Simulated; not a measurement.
Structure of amorphous In₉Ga₉Zn₉O₃₅F (periodic cell): The frame is taken from the quench, at a set temperature of 300 K (mean kinetic temperature of the stretch 325 K), run with the CHGNet potential and a short-range wall. O and F atoms were pushed apart under 1.9 Å during the dynamics, to hinder bonds among them. The volume is set by the preparation, not predicted. It is a model cell: composition and starting density were chosen by hand, and all elements were melted together. Formal charges leave 1 electron over. The stretch lasted under a few ps.

```xyz
63
Lattice="9.2656 0.0000 0.0000 0.0000 9.2656 0.0000 0.0000 0.0000 9.2656" Properties=species:S:1:pos:R:3 pbc="T T T"
In     1.6418     2.3444     4.4272
In     1.8764     3.3869     0.6536
In     3.8932     3.2736     6.8849
In     3.5414     4.6372     3.2140
In     8.2013     7.2447     5.8735
In     3.5145     0.5639     8.5499
In     6.6074     8.9595     1.2572
In     2.0564     7.9593     4.7567
In     8.1855     5.7864     9.0781
Ga     0.6062     8.8515     1.0755
Ga     5.1756     7.1894     7.7609
Ga     7.9595     3.4185     2.3915
Ga     8.0785     2.4150     8.7717
Ga     6.5788     0.7595     6.9360
Ga     0.6993     0.7067     7.0185
Ga     3.2699     0.5132     2.5362
Ga     6.3068     5.8013     2.6083
Ga     8.3076     0.8808     3.9791
Zn     5.7380     2.5456     4.3345
Zn     5.4135     3.3570     0.8034
Zn     3.5295     6.9078     1.5131
Zn     6.5737     4.3395     7.0237
Zn     5.3237     8.3615     4.5546
Zn     4.8575     5.8540     5.3440
Zn     1.9392     6.7212     8.0760
Zn     0.5005     4.0502     6.6478
Zn     0.5501     6.1594     2.6715
O      6.0835     7.2281     6.0549
O      6.6549     0.7400     4.7479
O      1.9611     5.1759     1.9099
O      8.8105     2.7953     4.0062
O      0.6350     0.4768     4.8932
O      3.8862     3.1284     4.6920
O      2.0847     8.2996     2.2889
O      0.2234     7.0680     4.3510
O      6.2031     7.6388     2.9655
O      2.1197     2.1928     6.6494
O      6.0381     2.5298     6.7260
O      1.6372     8.2170     6.8550
O      6.6203     7.2649     8.9567
O      9.0556     2.7968     0.9803
O      1.3400     0.7877     9.0641
O      4.4993     0.1639     1.1825
O      3.5810     0.0008     4.3151
O      3.4998     6.5998     4.2262
O      1.5048     4.8022     8.2797
O      3.7417     2.8578     9.0558
O      6.0746     4.8891     4.1721
O      8.8680     2.3635     7.1494
O      6.8334     1.0228     8.9079
O      8.2987     5.3366     6.9367
O      4.9131     9.2370     7.2344
O      8.2582     8.8909     6.9659
O      2.4030     2.1272     2.4143
O      6.9339     4.0035     9.0466
O      8.0635     5.2388     2.1109
O      6.3133     2.5565     2.4060
O      3.6403     7.3659     8.8474
O      0.3367     7.0081     0.6364
O      4.7718     5.2937     1.5837
O      4.7160     5.3130     7.1239
O      8.5100     0.1832     2.2212
F      1.6203     4.4260     5.0453
```

The numbers are results of PBE, scalar-relativistic without spin-orbit coupling (plane waves to 420 eV, PAW), not measurements. Sampling: the zone centre alone; Fermi-Dirac width 0.02 eV; collinear spin, started from a total moment of 1 μB (the moments died out). One k-point is coarse where levels lie close to the Fermi energy, as here: forces can move by some tenths of an eV/Å on a denser mesh.

Q: What static pressure (without the ions' kinetic part) does the frame have on this sampling and cutoff?

A: 1.78 GPa

Q: Give the DFT forces beside those of the CHGNet potential, and the mean absolute difference of the components.

A: 
| atom | Fx | Fy | Fz | Fx CHGNet | Fy CHGNet | Fz CHGNet |
|---|---|---|---|---|---|---|
| In1 | 0.70 | -0.41 | 0.55 | 0.62 | -0.22 | 0.47 |
| In2 | -0.88 | 0.32 | -0.45 | -0.82 | 0.39 | -0.35 |
| In3 | -0.20 | 0.13 | 0.35 | -0.30 | -0.14 | 0.37 |
| In4 | -0.33 | -0.23 | 1.00 | -0.43 | -0.01 | 0.74 |
| In5 | -0.28 | -1.39 | -0.02 | -0.16 | -0.91 | 0.01 |
| In6 | -0.81 | -0.27 | 1.02 | -0.59 | -0.25 | 0.85 |
| In7 | -0.43 | -0.57 | -0.28 | -0.35 | -0.64 | -0.29 |
| In8 | -0.94 | 0.43 | 0.50 | -0.80 | 0.42 | 0.52 |
| In9 | -0.34 | 0.21 | 0.08 | -0.18 | 0.24 | 0.09 |
| Ga10 | 0.83 | -0.59 | 0.42 | 0.70 | -0.59 | 0.33 |
| Ga11 | 0.29 | 0.65 | 0.86 | 0.19 | 0.70 | 0.54 |
| Ga12 | 1.10 | -1.12 | 0.68 | 0.88 | -1.10 | 0.61 |
| Ga13 | -1.11 | -0.06 | 0.54 | -0.92 | -0.20 | 0.38 |
| Ga14 | 0.98 | -0.81 | 0.26 | 0.77 | -0.65 | 0.33 |
| Ga15 | -0.18 | -0.40 | -0.15 | -0.06 | -0.35 | -0.07 |
| Ga16 | 0.67 | -0.70 | 0.11 | 0.52 | -0.60 | 0.11 |
| Ga17 | 0.24 | 1.19 | 0.37 | 0.10 | 1.07 | 0.28 |
| Ga18 | 0.86 | 0.34 | -0.27 | 0.67 | 0.32 | -0.16 |
| Zn19 | 0.20 | 0.16 | 0.21 | 0.20 | 0.08 | 0.09 |
| Zn20 | -0.77 | -0.23 | -0.09 | -0.51 | -0.19 | 0.00 |
| Zn21 | -0.56 | 0.51 | -0.65 | -0.63 | 0.36 | -0.48 |
| Zn22 | 0.49 | 0.31 | 0.03 | 0.49 | 0.21 | 0.16 |
| Zn23 | -0.20 | 0.78 | -0.13 | -0.14 | 0.63 | -0.09 |
| Zn24 | 0.23 | -0.14 | -0.92 | 0.12 | 0.05 | -0.84 |
| Zn25 | -0.27 | -0.53 | 0.44 | -0.24 | -0.49 | 0.34 |
| Zn26 | 0.52 | -0.07 | 0.94 | 0.57 | -0.13 | 0.84 |
| Zn27 | -0.76 | 0.52 | 0.06 | -0.64 | 0.46 | -0.02 |
| O28 | 0.26 | 0.58 | -0.54 | 0.01 | 0.38 | -0.45 |
| O29 | -0.48 | -0.05 | 0.53 | -0.29 | 0.01 | 0.57 |
| O30 | 1.05 | -0.77 | 0.32 | 1.26 | -0.70 | 0.26 |
| O31 | -0.61 | -0.44 | -0.93 | -0.47 | -0.39 | -0.79 |
| O32 | 0.30 | 0.74 | 0.14 | 0.17 | 0.67 | 0.01 |
| O33 | -0.08 | 0.22 | -0.38 | -0.08 | 0.04 | -0.24 |
| O34 | -0.23 | -0.01 | -0.82 | -0.30 | 0.10 | -0.75 |
| O35 | 0.02 | -0.82 | -1.03 | -0.10 | -0.88 | -0.96 |
| O36 | 0.23 | -0.20 | -1.04 | 0.24 | -0.21 | -0.95 |
| O37 | -0.08 | -0.79 | -0.47 | 0.00 | -0.68 | -0.39 |
| O38 | -1.37 | 1.04 | -1.08 | -1.29 | 0.76 | -1.02 |
| O39 | 0.37 | -0.22 | 0.07 | 0.22 | 0.13 | 0.15 |
| O40 | 0.15 | -0.19 | 0.82 | 0.13 | -0.22 | 0.76 |
| O41 | 1.01 | 0.50 | 0.60 | 0.73 | 0.47 | 0.56 |
| O42 | 0.31 | -0.49 | -0.40 | 0.30 | -0.52 | -0.25 |
| O43 | -0.17 | 0.31 | 0.47 | -0.29 | 0.46 | 0.38 |
| O44 | 1.07 | 1.43 | -0.42 | 0.99 | 1.47 | -0.29 |
| O45 | 0.51 | -1.45 | -0.70 | 0.55 | -1.57 | -0.74 |
| O46 | -0.34 | 0.05 | -0.38 | -0.27 | 0.09 | -0.21 |
| O47 | 0.66 | -0.66 | -0.22 | 0.66 | -0.60 | -0.25 |
| O48 | -0.27 | -0.95 | 0.36 | -0.19 | -0.98 | 0.15 |
| O49 | 0.02 | -0.52 | -0.15 | 0.07 | -0.46 | -0.16 |
| O50 | 0.65 | 0.73 | -0.03 | 0.47 | 0.66 | 0.05 |
| O51 | -0.68 | 0.65 | -0.21 | -0.61 | 0.48 | -0.27 |
| O52 | 0.03 | -1.03 | -0.53 | -0.10 | -0.84 | -0.44 |
| O53 | -0.61 | 2.19 | 0.72 | -0.50 | 1.92 | 0.63 |
| O54 | -0.09 | 0.78 | 0.34 | -0.15 | 0.50 | 0.19 |
| O55 | 0.46 | 0.03 | -0.60 | 0.28 | 0.06 | -0.53 |
| O56 | -0.60 | 0.62 | -0.24 | -0.52 | 0.53 | -0.17 |
| O57 | -0.16 | 0.15 | -0.34 | -0.08 | 0.26 | -0.23 |
| O58 | -0.58 | 0.27 | -0.06 | -0.40 | 0.17 | -0.14 |
| O59 | 0.46 | 1.33 | 0.02 | 0.41 | 1.33 | -0.07 |
| O60 | 0.45 | -0.12 | 0.30 | 0.48 | -0.08 | 0.19 |
| O61 | 0.06 | -1.20 | 0.87 | 0.08 | -1.03 | 1.08 |
| O62 | -0.57 | -0.13 | -0.28 | -0.30 | -0.17 | -0.20 |
| F63 | -0.23 | 0.38 | -0.17 | -0.18 | 0.40 | -0.25 |
(forces in eV/Å)
Mean absolute difference 0.103 eV/Å against an r.m.s. DFT component of 0.61 eV/Å.
